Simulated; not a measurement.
The starting structures come from a database of crystals and need not be the phases stable at ambient conditions.

By PBEsol, the system below comes out a metal.

Input:

```xyz
3
Lattice="2.8816 0.0000 0.0000 -1.4408 2.4955 0.0000 1.4408 0.8318 5.0021" Properties=species:S:1:pos:R:3 pbc="T T T"
Mo     1.4408     2.4955     3.6449
Mo     1.4408     0.8318     1.3572
N      0.0000     0.0000     0.0000
```

Space group of this cell: R-3m. The cell is taken as given; by PBEsol its mean pressure is -7.0 GPa.

The current runs along the normal of the first two printed vectors, the (001) plane. All runs by the program, plane waves and PAW, without spin-orbit coupling; the base is PBEsol.

```csv
run,mean pressure (GPa),"G/A, both spins (10¹⁵ S/m²)"
base,-7.0,0.67
all lengths scaled by 0.98,14.4,0.71
all lengths scaled by 1.02,-22.9,…
"lengths across the current scaled by 0.98, ions clamped",6.6,0.71
"lengths across the current scaled by 1.02, ions clamped",-18.0,…
"lengths along the current scaled by 0.97, ions clamped",3.3,0.70
"lengths along the current scaled by 1.03, ions clamped",-15.5,0.66
```

Task: What belongs in the gaps?

Result: 
- all lengths scaled by 1.02, G/A, both spins (10¹⁵ S/m²): 0.63
- lengths across the current scaled by 1.02, ions clamped, G/A, both spins (10¹⁵ S/m²): 0.65
